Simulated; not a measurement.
# A computed series for CdS: alloy series

Start from CdS in the wurtzite structure (space group P6_3mc, No. 186; a = 4.1962 Å, c = 6.8295 Å).

The other end (x = 1) is CdTe in the wurtzite structure (space group P6_3mc, No. 186; a model cell, its experimental status unchecked): 36.26 Å³/atom, gap 0.62 eV; this end may not be an ambient phase.

Te replaces a fraction x of S; each row is one arrangement (x, atoms in the cell, starting space group or random), fully relaxed.

Computed with plane-wave PAW DFT at the PBE level (unnamed code 420 eV), without spin-orbit coupling.

```json
[
 {"Te fraction x": "0", "volume per atom (Å³/atom)": "26.036"},
 {"Te fraction x": "0.333 (P6_3mc, 12 atoms)", "volume per atom (Å³/atom)": "29.201"},
 {"Te fraction x": "0.333 (Cm, 12 atoms)", "volume per atom (Å³/atom)": "29.112"},
 {"Te fraction x": "0.5 (Cm, 12 atoms)", "volume per atom (Å³/atom)": "30.790"},
 {"Te fraction x": "0.75 (P3m1, 8 atoms)", "volume per atom (Å³/atom)": "?"},
 {"Te fraction x": "1", "volume per atom (Å³/atom)": "36.264"}
]
```

Fit V(x) = (1 − x) V(0) + x V(1) − b x(1 − x) with the ends held (b = 0 is Vegard's rule) to the rows shown and predict the withheld row.

Least squares on the printed values gives b = 1.35 Å³/atom, against 33.707 Å³/atom from the straight line alone (largest residual 0.058 Å³/atom); this predicts 33.455 Å³/atom, and the run gives 33.579 Å³/atom, 0.124 higher.

Each cell is one ordered arrangement of few atoms, which overstates ordering effects compared with a random alloy. With Te present, leaving out spin-orbit coupling can change the band edges. Stability against distortions was not tested. The final runs are not spin-polarised. This is not the structure that CdTe has at room temperature and ambient pressure.
